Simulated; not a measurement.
Base system: InP in the zinc blende structure (space group F-43m, No. 216).

```
CELL_PARAMETERS angstrom
      0.00000     2.97990     2.97990
      2.97990     0.00000     2.97990
      2.97990     2.97990     0.00000
ATOMIC_POSITIONS crystal
  P  0.75000 0.75000 0.75000
  In 0.00000 0.00000 0.00000
```

Cartesian axes are those of the cell as printed.

Calculations: DFT with PBE, PAW potentials and a 420 eV plane-wave cutoff, scalar-relativistic without spin-orbit coupling, earlier PAW set.

Strains are applied to the cell and any free atomic positions relax; under stress the whole cell relaxes.

One change was made to it. Results:

The energy grows by 65 meV/atom; the shortest interatomic distance decreases by 0.015 Å to 2.566 Å; the band gap shrinks by 0.335 eV to 0.11 eV; the gap character stays direct at Γ.

Problem. Which of these changes matches the shifts?
A. uniaxial stress, 3 GPa tension along z
B. uniaxial stress, 5 GPa compression along z
C. isotropic strain −5.28 %
D. uniaxial strain ε_zz = +0.46 %
E. isotropic strain −5.47 %

Solution. B, uniaxial stress, 5 GPa compression along z. For comparison, the band gap in the other runs: uniaxial stress, 3 GPa tension along z gives 0.22 eV; uniaxial strain ε_zz = +0.46 % gives 0.41 eV; isotropic strain −5.47 % gives 1.35 eV; isotropic strain −5.28 % gives 1.32 eV.

Beyond what the load breaks, stability against distortions was not tested. The zero or small gap of InP under uniaxial stress, 5 GPa compression along z and InP under uniaxial stress, 3 GPa tension along z can change with the level of theory. k-point labels follow each cell's own Brillouin zone.
